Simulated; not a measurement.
A structure of Rh3Ta (0 0 1) on silicon (0 0 1) (film strained to the substrate, faces as cut) off equilibrium:

```yaml
crystal:
  lattice:
    - [3.86787, 0.00000, 0.07262]
    - [0.00000, 3.86787, 0.17052]
    - [1.51029, 2.53630, 26.37084]
  atoms:
    - { symbol: Si, position: [0.01962, 0.15483, 0.08019] }
    - { symbol: Si, position: [0.54406, 0.23534, 0.03133] }
    - { symbol: Si, position: [0.46913, 0.54843, 0.18472] }
    - { symbol: Si, position: [0.99547, 0.60243, 0.13275] }
    - { symbol: Si, position: [0.91698, 0.94613, 0.28849] }
    - { symbol: Si, position: [0.44363, 0.99763, 0.23656] }
    - { symbol: Si, position: [0.36256, 0.34450, 0.39240] }
    - { symbol: Si, position: [0.88992, 0.39592, 0.34042] }
    - { symbol: Si, position: [0.80970, 0.74429, 0.49667] }
    - { symbol: Si, position: [0.33592, 0.79434, 0.44439] }
    - { symbol: Si, position: [0.25825, 0.14540, 0.60017] }
    - { symbol: Si, position: [0.78482, 0.19427, 0.54928] }
    - { symbol: Ta, position: [0.22426, 0.57915, 0.67098] }
    - { symbol: Rh, position: [0.73096, 0.09330, 0.65583] }
    - { symbol: Ta, position: [0.15236, 0.44170, 0.81644] }
    - { symbol: Rh, position: [0.69017, 0.51563, 0.73836] }
    - { symbol: Rh, position: [0.18899, 0.01320, 0.74149] }
    - { symbol: Rh, position: [0.65195, 0.94201, 0.81616] }
    - { symbol: Ta, position: [0.07812, 0.30096, 0.96367] }
    - { symbol: Rh, position: [0.61574, 0.37242, 0.89054] }
    - { symbol: Rh, position: [0.11338, 0.86706, 0.89460] }
    - { symbol: Rh, position: [0.57235, 0.79108, 0.97450] }
```

Method: PBE (plane waves to 420 eV, PAW). Scalar-relativistic, without spin–orbit coupling; the runs are not spin-polarised. Its k-point mesh 8×8×1, Fermi–Dirac width 0.05 eV.

Task: What forces act on the atoms (eV/Å, in the order given), and what is the pressure?

Result: 
| atom | Fx | Fy | Fz |
|---|---|---|---|
| Si1 | -0.028 | 0.003 | 0.754 |
| Si2 | 0.011 | 0.044 | 0.263 |
| Si3 | -0.005 | 0.042 | -0.063 |
| Si4 | -0.001 | 0.026 | -0.179 |
| Si5 | -0.006 | 0.010 | 0.008 |
| Si6 | -0.007 | 0.015 | 0.016 |
| Si7 | 0.026 | -0.002 | 0.018 |
| Si8 | -0.023 | 0.007 | 0.000 |
| Si9 | -0.023 | 0.002 | 0.219 |
| Si10 | 0.025 | 0.013 | 0.137 |
| Si11 | 0.043 | 0.028 | -0.332 |
| Si12 | -0.014 | 0.005 | -0.162 |
| Ta13 | 0.002 | -0.015 | 0.369 |
| Rh14 | -0.026 | -0.022 | 0.703 |
| Ta15 | -0.012 | -0.005 | 0.083 |
| Rh16 | 0.025 | 0.032 | -0.345 |
| Rh17 | 0.012 | -0.023 | -0.265 |
| Rh18 | -0.001 | 0.013 | -0.057 |
| Ta19 | 0.017 | -0.004 | -0.436 |
| Rh20 | -0.039 | -0.124 | 0.865 |
| Rh21 | -0.010 | 0.038 | -0.036 |
| Rh22 | 0.033 | -0.084 | -1.561 |

Pressure: 0.36 GPa.
